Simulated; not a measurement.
By PBEsol, the system below comes out a metal.

Here is the system:

```
CELL_PARAMETERS angstrom
      2.87315     0.00000     0.00000
     -0.95772     2.70883     0.00000
      0.95772     1.35442     2.34592
ATOMIC_POSITIONS crystal
  Nb 0.00000 0.00000 0.00000
```

Space group of this cell: Im-3m, bcc (W type). The cell is taken as given; by PBEsol its mean pressure is -7.0 GPa.

Calculation: PBEsol (plane waves, PAW).

The current runs along the normal of the first two printed vectors; no spin-orbit coupling. Scaled by the factor s: all lengths (ions clamped). Meshes 24×24×24 and 34×34 across the current in all rows.

```
s     mean pressure (GPa)  ballistic conductance per area (both spins) (× 10¹⁵ S/m²)
----  -------------------  ---------------------------------------------------------
0.98                  3.5                                                       1.94
1.00                 -7.0                                                       1.85
1.02                -15.2                                                          ?
```

Problem. Take the slope of the ballistic conductance per area (both spins) against ln s from the two given rows, extrapolate to s = 1.02, and say what the run there gives.

Solution. Slope = (1.94 − 1.85) / ln 0.98 = -4.45 × 10¹⁵ S/m². The line gives 1.85 + (-4.45) × ln 1.02 = 1.76 × 10¹⁵ S/m². The run gives 1.77 × 10¹⁵ S/m², 0.01 × 10¹⁵ S/m² over the line.
